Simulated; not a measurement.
Start of a relaxation of fcc Ir (0 0 1) on zinc-blende ZnS (0 0 1) (film strained to the substrate, started from cuts of the bulks and a machine-learned relaxation; slabs S5Zn6 and Ir12, which can lie off the formulas), prepared with a machine-learned potential:

```yaml
crystal:
  lattice:
    - [3.84919, 0.00000, 0.00708]
    - [0.00000, 3.84919, -0.00338]
    - [0.05497, 1.89846, 27.22244]
  atoms:
    - { symbol: S, position: [0.16153, 0.48900, 0.08529] }
    - { symbol: S, position: [0.16514, 0.38616, 0.28415] }
    - { symbol: S, position: [0.66190, 0.93563, 0.18447] }
    - { symbol: S, position: [0.16235, 0.29645, 0.48294] }
    - { symbol: S, position: [0.66103, 0.84213, 0.38392] }
    - { symbol: Zn, position: [0.15979, 0.96389, 0.13311] }
    - { symbol: Zn, position: [0.66609, 0.53416, 0.03152] }
    - { symbol: Zn, position: [0.16322, 0.86304, 0.33379] }
    - { symbol: Zn, position: [0.66552, 0.41009, 0.23424] }
    - { symbol: Zn, position: [0.17130, 0.77360, 0.53674] }
    - { symbol: Zn, position: [0.66170, 0.31796, 0.43461] }
    - { symbol: Ir, position: [0.68865, 0.21327, 0.67481] }
    - { symbol: Ir, position: [0.18530, 0.71281, 0.67688] }
    - { symbol: Ir, position: [0.19170, 0.24618, 0.60773] }
    - { symbol: Ir, position: [0.68389, 0.74689, 0.60329] }
    - { symbol: Ir, position: [0.68406, 0.14262, 0.82051] }
    - { symbol: Ir, position: [0.18253, 0.64209, 0.81952] }
    - { symbol: Ir, position: [0.18538, 0.17729, 0.74923] }
    - { symbol: Ir, position: [0.68395, 0.67898, 0.74699] }
    - { symbol: Ir, position: [0.67920, 0.06997, 0.96517] }
    - { symbol: Ir, position: [0.17802, 0.57506, 0.96023] }
    - { symbol: Ir, position: [0.17924, 0.10770, 0.89349] }
    - { symbol: Ir, position: [0.67849, 0.60824, 0.89096] }
```

Level of theory: PBE (plane waves to 420 eV, PAW). Spin–orbit coupling is left out; the runs are not spin-polarised. Its k-point mesh 8×8×1, Fermi–Dirac width 0.05 eV.

Held fixed: cell quantities a, b, gamma; free forces relaxed under 0.04 eV/Å.

### Question
What does it relax into, and how much energy is released?

### Answer
The energy falls by 0.269 eV, and the end has space group P1.

```yaml
crystal:
  lattice:
    - [3.84920, 0.00000, -0.00058]
    - [0.00000, 3.84919, 0.00038]
    - [0.00078, 1.92506, 27.24295]
  atoms:
    - { symbol: S, position: [0.17372, 0.50103, 0.08426] }
    - { symbol: S, position: [0.17326, 0.40077, 0.28404] }
    - { symbol: S, position: [0.67328, 0.95087, 0.18417] }
    - { symbol: S, position: [0.17365, 0.30138, 0.48386] }
    - { symbol: S, position: [0.67344, 0.85096, 0.38392] }
    - { symbol: Zn, position: [0.17320, 0.97604, 0.13410] }
    - { symbol: Zn, position: [0.67401, 0.52772, 0.03142] }
    - { symbol: Zn, position: [0.17336, 0.87575, 0.33401] }
    - { symbol: Zn, position: [0.67323, 0.42584, 0.23409] }
    - { symbol: Zn, position: [0.17382, 0.77523, 0.53676] }
    - { symbol: Zn, position: [0.67358, 0.32587, 0.43399] }
    - { symbol: Ir, position: [0.67419, 0.20582, 0.67627] }
    - { symbol: Ir, position: [0.17418, 0.70562, 0.67660] }
    - { symbol: Ir, position: [0.17413, 0.23995, 0.60810] }
    - { symbol: Ir, position: [0.67412, 0.73998, 0.60798] }
    - { symbol: Ir, position: [0.67433, 0.13389, 0.81990] }
    - { symbol: Ir, position: [0.17431, 0.63382, 0.82000] }
    - { symbol: Ir, position: [0.17425, 0.16981, 0.74812] }
    - { symbol: Ir, position: [0.67428, 0.66973, 0.74831] }
    - { symbol: Ir, position: [0.67445, 0.06360, 0.96017] }
    - { symbol: Ir, position: [0.17444, 0.56370, 0.96008] }
    - { symbol: Ir, position: [0.17442, 0.09787, 0.89182] }
    - { symbol: Ir, position: [0.67436, 0.59794, 0.89163] }
```
